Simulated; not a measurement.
Zinc-blende HgSe held on (001) zinc-blende MgSe (bulk MgSe normally takes the rock-salt structure) takes an in-plane strain of -4.24 % and relaxes by +5.92 % along the normal; a/√2 of the free crystal is 4.428 Å.

These are PBE (plane waves to 420 eV, PAW) values and carry that method's errors. Scalar-relativistic, without spin–orbit coupling. Its k-point mesh 7×7×5, Fermi–Dirac width 0.01 eV.

Question: Find the Poisson ratio that this response implies and the critical thickness by Matthews and Blakeslee for 60° dislocations in a single layer, h = b (1 − ν/4) [ln(h/b) + 1] / [4π f (1 + ν)].

Answer: ε⊥/ε∥ = −2ν/(1 − ν) gives ν = 0.41 (an average over this finite strain, with about 0.1 % of mesh error in the strains). With b = a/√2 = 4.43 Å and f = 0.0424, iteration ends at h ≈ 9 Å. That is only about twice b, where continuum dislocation theory is a rough guide at best. The formula is an equilibrium bound; grown layers often stay strained beyond it.
